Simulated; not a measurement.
## Rock-salt BP (model structure)

Method: PBE-D3(BJ) (PAW).

Run with plane-wave cutoff 500 eV, 16×16×16 k mesh, Fermi–Dirac smearing 0.05 eV, scalar-relativistic PAW data made under PBE.

Cell (relaxed at this level):

```xyz
2
Lattice="0.0000 2.1337 2.1337 2.1337 0.0000 2.1337 2.1337 2.1337 0.0000" Properties=species:S:1:pos:R:3 pbc="T T T"
B      0.0000     0.0000     0.0000
P      2.1337     2.1337     2.1337
```

```
Item      Result
--------  ------
band gap    none
```

Note: the relaxation could raise the start's symmetry but not lower it, so the cell can be a saddle point.

The computed numbers hold no vibrational or temperature effects.

A model structure was made by putting elements into a prototype or built by hand; it is no filed structure, need not be a known phase, and can be a saddle point held by its symmetry.
